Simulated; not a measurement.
Input and output of a self-consistent single point for PbF2 (P1, 3 atoms in the cell) (unnamed code).

Method: HSE06, default PAW files made with PBE (plane waves; the unnamed code).

```yaml
crystal:
  lattice:
    - [0.00000, 2.95795, 2.95795]
    - [2.95795, 0.00000, 2.95795]
    - [2.95795, 2.95795, 0.00000]
  atoms:
    - { symbol: Pb, position: [0.00920, 0.99356, 0.98569] }
    - { symbol: F, position: [0.74841, 0.74019, 0.75217] }
    - { symbol: F, position: [0.24239, 0.26626, 0.26214] }
```

Reference input (self-consistent single point, DFT, HSE06, plane waves, default PAW files made with PBE): basis.ecutwfc = 420 eV; kpoints.mp_grid.grid = 5 5 5; hamiltonian.xc = hse06; hamiltonian.pseudopotentials = {kind: paw} (the program's default PAW files); scf.occupations.method = fermi_dirac; scf.occupations.width = 0.01 eV. This run's input differs from it in these lines:

Unnamed-code input:
```diff
@@ -14,3 +14,3 @@
   mp_grid:
-    grid: [5, 5, 5]
+    grid: [4, 4, 4]
 hamiltonian:
```

Output (repeated stretches shortened):

```
   [... inner SCF lines left out ...]
SCF 1 stopped early in 2 iterations: F = -13524.667201 eV  dr2 = 4.15e-5
Functional: x = pbe(κ = 0.804, μ = 0.2195149727645171) + 0.25 (exact − pbe) at short range (hse, ω = 0.20786987370883472 Å⁻¹), c = pbe(β = 0.06672455060314922); HSE06 as pw.x's `hse` composes it (authors' and Libxc's form: `xc: wpbeh`)
Exchange kernel: α = 0.2500, screened, ω = 0.2079 Å⁻¹, Wigner–Seitz truncation, v(0) = 1032.5088 eV·Å³, q-mesh 4×4×4, nearest image of the exchange supercell L = 16.73 Å, pair-density grid 18×18×18, without the augmentation charges, whose exchange [...]
SCF 2 stopped early in 7 iterations: F = -13527.703950 eV  dr2 = 1.30e-6
hybrid outer 1: dexx = +9.903e-3 eV, tail = 2.02e-5 eV
Exchange kernel: α = 0.2500, screened, ω = 0.2079 Å⁻¹, Wigner–Seitz truncation, v(0) = 1032.5088 eV·Å³, q-mesh 4×4×4, nearest image of the exchange supercell L = 16.73 Å, pair-density grid 18×18×18, without the augmentation charges, whose exchange [...]
SCF 3 converged in 5 iterations: F = -13527.703936 eV  dr2 = 2.83e-9
hybrid outer 2: dexx = +2.144e-7 eV, tail = 1.26e-8 eV, Δε = 3.07e-3 eV (about 9.41e-5 eV left of the loop's levels), ΔF = 2.49e-3 eV/Å (tail 3.81e-4)
hybrid SCF converged: 2 outer / 12 inner (+2 warm-up), last move |dexx| = 2.14e-7 eV, tail = 1.26e-8 eV
Stability not checked (fock_operator)
Free energy (F): -13527.703936 eV
Frozen-core exchange: fock
Internal energy: -13527.703936 eV  (E = F + TS)
E sigma→0 (E₀):  -13527.703936 eV
Fermi energy:    7.067488 eV
--- Forces (eV/Å), atoms counted from 1 ---
  atom   1  Pb     0.11480581     0.01821484    -0.02320465
  atom   2  F      0.17724118     0.00452533     0.13181894
  atom   3  F     -0.29205672    -0.02274198    -0.10861445
--- Stress (GPa, compression-positive) ---
        1.833100      -0.407286      -0.084893
       -0.407286       1.651248      -0.870722
       -0.084893      -0.870722       1.680104
  P = ⅓ Tr σ = 1.7215 GPa (17.215 kbar)
  The stress holds the Pulay correction. Without it, at fixed plane waves, as pw.x and ABINIT print it: P = 1.4980 GPa
```

The run converged, with 14 iterations in all over 3 SCF loops. Against the reference run the free energy hardly moves (within 1 meV/atom), the pressure stays at 1.72 GPa, the largest force stays at 0.312 eV/Å and the gap on the mesh goes from 5.754 to 5.681 eV.

The starting cell comes from a database of computed structures (which also holds hypothetical and non-ambient phases and stackings), without a prior relaxation at this level. Its atoms were displaced at random from the sites of space group no. 225. Spin-orbit coupling is off. The unnamed code's pressure includes its estimate of the finite-basis (Pulay) stress.

Cost on one core of a shared machine: roughly 80 s.
